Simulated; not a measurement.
Step 7 of a relaxation of a melt-quenched model of amorphous Ta18O40. It is a model cell: composition and starting density were chosen by hand, and all elements were melted together.

```
CELL_PARAMETERS angstrom
      9.35700     0.00000     0.00000
      0.00000     9.35700     0.00000
      0.00000     0.00000     9.35700
ATOMIC_POSITIONS crystal
  Ta 0.34330 0.62290 0.12822
  Ta 0.37665 0.13951 0.75293
  Ta 0.99205 0.11733 0.65961
  Ta 0.72999 0.61310 0.57406
  Ta 0.19913 0.40002 0.60557
  Ta 0.56366 0.47838 0.78754
  Ta 0.61929 0.03419 0.47577
  Ta 0.05513 0.74563 0.72695
  Ta 0.09419 0.65782 0.36307
  Ta 0.46912 0.80412 0.87237
  Ta 0.96493 0.77268 0.11476
  Ta 0.81391 0.33536 0.46085
  Ta 0.69723 0.67685 0.29669
  Ta 0.20819 0.23730 0.09073
  Ta 0.78802 0.03108 0.99031
  Ta 0.51811 0.42028 0.50527
  Ta 0.23104 0.94422 0.37935
  Ta 0.84529 0.38357 0.07676
  O  0.62080 0.23867 0.40579
  O  0.38140 0.49585 0.66266
  O  0.34201 0.80968 0.03773
  O  0.61062 0.93078 0.93483
  O  0.15386 0.78058 0.53326
  O  0.70397 0.85050 0.43115
  O  0.58810 0.69326 0.73884
  O  0.42820 0.59370 0.92839
  O  0.05957 0.95088 0.74743
  O  0.02831 0.31904 0.01656
  O  0.86490 0.72896 0.69203
  O  0.83733 0.58172 0.14842
  O  0.30404 0.73675 0.30997
  O  0.83153 0.11076 0.51996
  O  0.54028 0.61293 0.18474
  O  0.12318 0.05885 0.50214
  O  0.48763 0.28056 0.83318
  O  0.97391 0.98457 0.04458
  O  0.54627 0.62226 0.44902
  O  0.12749 0.60924 0.15610
  O  0.03391 0.72739 0.92770
  O  0.35236 0.91940 0.75785
  O  0.43600 0.98744 0.40140
  O  0.29693 0.12814 0.95388
  O  0.12036 0.54733 0.71739
  O  0.72930 0.44334 0.92303
  O  0.06716 0.86539 0.27289
  O  0.36741 0.25041 0.56837
  O  0.90938 0.60392 0.43978
  O  0.70315 0.38416 0.64267
  O  0.84412 0.11362 0.81495
  O  0.89440 0.33321 0.27722
  O  0.31710 0.39987 0.12032
  O  0.73998 0.19797 0.08774
  O  0.17100 0.22128 0.73606
  O  0.22447 0.11169 0.24326
  O  0.99050 0.32632 0.58198
  O  0.56266 0.05746 0.66020
  O  0.77035 0.84060 0.14511
  O  0.19109 0.46786 0.41653
```

These are PBE, scalar-relativistic without spin-orbit coupling (plane waves to 420 eV, PAW) values and carry that method's errors. Sampling: the zone centre alone; Fermi-Dirac width 0.02 eV; no spin polarisation.

Q: List the forces that the calculation returns.

A: 
```json
[
 {"atom": "Ta1", "Fx": "0.05", "Fy": "0.12", "Fz": "-0.03"},
 {"atom": "Ta2", "Fx": "-0.06", "Fy": "-0.08", "Fz": "-0.10"},
 {"atom": "Ta3", "Fx": "0.17", "Fy": "-0.05", "Fz": "0.01"},
 {"atom": "Ta4", "Fx": "-0.23", "Fy": "-0.08", "Fz": "-0.03"},
 {"atom": "Ta5", "Fx": "0.22", "Fy": "0.05", "Fz": "0.01"},
 {"atom": "Ta6", "Fx": "-0.07", "Fy": "-0.05", "Fz": "-0.22"},
 {"atom": "Ta7", "Fx": "-0.01", "Fy": "0.22", "Fz": "-0.02"},
 {"atom": "Ta8", "Fx": "0.08", "Fy": "-0.02", "Fz": "0.03"},
 {"atom": "Ta9", "Fx": "0.13", "Fy": "0.15", "Fz": "0.00"},
 {"atom": "Ta10", "Fx": "-0.19", "Fy": "0.00", "Fz": "0.09"},
 {"atom": "Ta11", "Fx": "0.02", "Fy": "0.06", "Fz": "-0.02"},
 {"atom": "Ta12", "Fx": "0.24", "Fy": "-0.12", "Fz": "0.07"},
 {"atom": "Ta13", "Fx": "-0.05", "Fy": "-0.22", "Fz": "0.05"},
 {"atom": "Ta14", "Fx": "0.01", "Fy": "-0.14", "Fz": "-0.06"},
 {"atom": "Ta15", "Fx": "0.05", "Fy": "-0.05", "Fz": "0.08"},
 {"atom": "Ta16", "Fx": "-0.08", "Fy": "0.01", "Fz": "0.09"},
 {"atom": "Ta17", "Fx": "0.20", "Fy": "0.03", "Fz": "-0.16"},
 {"atom": "Ta18", "Fx": "0.19", "Fy": "0.00", "Fz": "-0.14"},
 {"atom": "O19", "Fx": "0.01", "Fy": "-0.08", "Fz": "0.08"},
 {"atom": "O20", "Fx": "-0.09", "Fy": "-0.01", "Fz": "0.01"},
 {"atom": "O21", "Fx": "0.13", "Fy": "-0.09", "Fz": "-0.06"},
 {"atom": "O22", "Fx": "0.10", "Fy": "0.07", "Fz": "0.00"},
 {"atom": "O23", "Fx": "-0.08", "Fy": "-0.16", "Fz": "0.06"},
 {"atom": "O24", "Fx": "-0.01", "Fy": "-0.04", "Fz": "-0.01"},
 {"atom": "O25", "Fx": "0.04", "Fy": "0.02", "Fz": "-0.03"},
 {"atom": "O26", "Fx": "-0.09", "Fy": "-0.01", "Fz": "-0.06"},
 {"atom": "O27", "Fx": "0.01", "Fy": "0.04", "Fz": "0.00"},
 {"atom": "O28", "Fx": "-0.09", "Fy": "-0.03", "Fz": "0.12"},
 {"atom": "O29", "Fx": "-0.07", "Fy": "0.07", "Fz": "-0.06"},
 {"atom": "O30", "Fx": "-0.09", "Fy": "-0.14", "Fz": "0.01"},
 {"atom": "O31", "Fx": "0.09", "Fy": "-0.03", "Fz": "-0.05"},
 {"atom": "O32", "Fx": "-0.07", "Fy": "0.18", "Fz": "-0.02"},
 {"atom": "O33", "Fx": "-0.10", "Fy": "0.06", "Fz": "0.01"},
 {"atom": "O34", "Fx": "-0.08", "Fy": "0.06", "Fz": "0.19"},
 {"atom": "O35", "Fx": "0.05", "Fy": "0.05", "Fz": "0.02"},
 {"atom": "O36", "Fx": "-0.11", "Fy": "-0.06", "Fz": "-0.01"},
 {"atom": "O37", "Fx": "0.04", "Fy": "0.11", "Fz": "-0.03"},
 {"atom": "O38", "Fx": "0.07", "Fy": "-0.06", "Fz": "0.03"},
 {"atom": "O39", "Fx": "0.06", "Fy": "-0.02", "Fz": "-0.03"},
 {"atom": "O40", "Fx": "0.12", "Fy": "0.02", "Fz": "0.06"},
 {"atom": "O41", "Fx": "-0.03", "Fy": "-0.03", "Fz": "0.02"},
 {"atom": "O42", "Fx": "0.05", "Fy": "0.04", "Fz": "0.01"},
 {"atom": "O43", "Fx": "-0.12", "Fy": "0.09", "Fz": "-0.01"},
 {"atom": "O44", "Fx": "-0.04", "Fy": "0.00", "Fz": "0.08"},
 {"atom": "O45", "Fx": "-0.05", "Fy": "0.05", "Fz": "-0.06"},
 {"atom": "O46", "Fx": "0.03", "Fy": "0.02", "Fz": "0.07"},
 {"atom": "O47", "Fx": "0.01", "Fy": "-0.09", "Fz": "0.23"},
 {"atom": "O48", "Fx": "0.14", "Fy": "-0.07", "Fz": "-0.10"},
 {"atom": "O49", "Fx": "0.02", "Fy": "0.02", "Fz": "-0.03"},
 {"atom": "O50", "Fx": "-0.11", "Fy": "0.07", "Fz": "0.05"},
 {"atom": "O51", "Fx": "0.07", "Fy": "0.10", "Fz": "0.07"},
 {"atom": "O52", "Fx": "0.05", "Fy": "0.08", "Fz": "-0.06"},
 {"atom": "O53", "Fx": "-0.01", "Fy": "-0.05", "Fz": "-0.05"},
 {"atom": "O54", "Fx": "-0.06", "Fy": "-0.05", "Fz": "0.07"},
 {"atom": "O55", "Fx": "-0.33", "Fy": "0.03", "Fz": "-0.15"},
 {"atom": "O56", "Fx": "-0.02", "Fy": "0.01", "Fz": "0.03"},
 {"atom": "O57", "Fx": "-0.06", "Fy": "-0.02", "Fz": "0.08"},
 {"atom": "O58", "Fx": "-0.07", "Fy": "-0.01", "Fz": "-0.09"}
]
```
(forces in eV/Å)
